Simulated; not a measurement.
Response to strain in wurtzite InSb

The reference is InSb in the wurtzite structure (space group P6_3mc, No. 186; a metastable polytype known from nanowires; bulk InSb is zinc blende).

```yaml
crystal:
  lattice:
    - [4.59691, 0.00000, 0.00000]
    - [-2.29846, 3.98104, 0.00000]
    - [0.00000, 0.00000, 7.56478]
  atoms:
    - { symbol: In, position: [0.66667, 0.33333, 0.99967] }
    - { symbol: In, position: [0.33333, 0.66667, 0.49967] }
    - { symbol: Sb, position: [0.66667, 0.33333, 0.62553] }
    - { symbol: Sb, position: [0.33333, 0.66667, 0.12553] }
```

Cartesian axes are those of the cell as printed.

Strains are applied to the cell and any free atomic positions relax.

Computed with Kohn–Sham DFT with the PBEsol functional, run with PAW and 420 eV plane waves, no spin-orbit coupling.

Notes on the quantities. energy relative to the base: free energy F.

```tsv
case	energy relative to the base	space group	volume per atom
base	0 meV/atom	P6_3mc (No. 186)	34.61 Å³
tensor shear ε_yz = −1.30 %	+1.2 meV/atom	Cm (No. 8)	34.60 Å³
tensor shear ε_xy = +0.71 %	+0.4 meV/atom	P2_1 (No. 4)	34.61 Å³
tensor shear ε_xy = +2.68 %	+6.3 meV/atom	P2_1 (No. 4)	34.58 Å³
```

Whether these cells are dynamically stable was not tested. The final runs are not spin-polarised.
